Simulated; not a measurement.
## A computed series for LiCl: response to strain

Start from LiCl in the rock salt structure (space group Fm-3m, No. 225).

```yaml
crystal:
  lattice:
    - [0.00000, 2.57519, 2.57519]
    - [2.57519, 0.00000, 2.57519]
    - [2.57519, 2.57519, 0.00000]
  atoms:
    - { symbol: Li, position: [0.00000, 0.00000, 0.00000] }
    - { symbol: Cl, position: [0.50000, 0.50000, 0.50000] }
```

Cartesian axes are those of the cell as printed.

Strains are applied to the cell and any free atomic positions relax.

All numbers come from an electronic-structure code, PBE, PAW, cutoff 420 eV, no spin-orbit coupling.

Notes on the quantities. energy relative to the base: free energy F.

| uniaxial strain ε_zz (%) | energy relative to the base (meV/atom) |
|---|---|
| 0 | 0.0 |
| 0.5 | 0.1 |
| 1 | ? |
| 1.5 | 0.6 |
| 2 | 1.0 |
| 2.5 | 1.5 |
| 3 | 2.2 |

**Question.** Fit ΔE = Aε² + Bε³ (ε in %) to the rows shown and predict the withheld row.

**Answer.** Least squares on the printed values gives A = 0.265 and B = -0.0076 meV/atom (largest residual 0.0 meV/atom); this predicts 0.3 meV/atom, and the run gives 0.3 meV/atom, in agreement.

No phonon test of stability was made.
